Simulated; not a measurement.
## Converging the k-point mesh at a smearing width of 0.02 eV: Lu (P-3m1, 2 atoms in the cell)

```xyz
2
Lattice="1.7412 -3.0159 0.0000 1.7412 3.0159 0.0000 0.0000 0.0000 5.5222" Properties=species:S:1:pos:R:3 pbc="T T T"
Lu     1.7412     1.0053     1.4306
Lu     1.7412    -1.0053     4.1417
```

Method of the run: PBE (plane waves, PAW).

Base settings: basis.ecutwfc = 30.9 Ry; kpoints.mp_grid.grid = 11 11 6; hamiltonian.xc = pbe; hamiltonian.pseudopotentials = {kind: paw} (the program's default PAW files); scf.occupations.method = gaussian; scf.occupations.width = 0.0073 Ry.

In this ladder: scf.occupations.width = 0.0015 Ry.

Only quantities that move along the ladder and can be compared are tabulated.

The count of work is k-points × plane waves × bands × iterations; it is no time. 

The starting cell has typed, rounded lattice constants, without a prior relaxation at this level. Its lattice was rescaled by up to half a per cent. One atom was moved a little off its site on purpose. The program's pressure includes its estimate of the finite-basis (Pulay) stress.

```csv
kpoints.mp_grid.grid,free energy less the last step's (meV/atom),pressure (GPa),largest difference of a force vector from the last step's (eV/Å),count of work / last
4 4 2,12.64,1.08,0.133,0.0069
5 5 3,30.42,0.48,0.032,0.012
6 6 3,-1.50,-0.38,0.011,0.017
7 7 4,-7.49,0.02,0.034,0.028
8 8 5,5.66,0.34,0.019,0.045
10 10 6,-0.52,0.07,0.016,0.071
12 12 7,-0.14,0.25,0.004,0.12
14 14 8,-1.26,0.13,0.003,0.19
17 17 10,-0.45,0.16,0.001,0.33
21 21 12,-0.04,0.17,0.000,0.58
26 26 14,0.00,0.18,0.000,1.0
```

Coarsest kpoints.mp_grid.grid that holds the pressure within 0.2 GPa of the last step, with all finer ones: 7 7 4, at 0.028 of the last step's count of work; the step before is off by 0.56 GPa.

Coarsest kpoints.mp_grid.grid that holds the free energy within 2 meV/atom of the last step, with all finer ones: 10 10 6, at 0.071 of the last step's count of work; the step before is off by 5.7 meV/atom.

Coarsest kpoints.mp_grid.grid that holds the forces within 0.005 eV/Å of the last step, with all finer ones: 12 12 7, at 0.12 of the last step's count of work; the step before is off by 0.016 eV/Å.

Keys are those of the program.
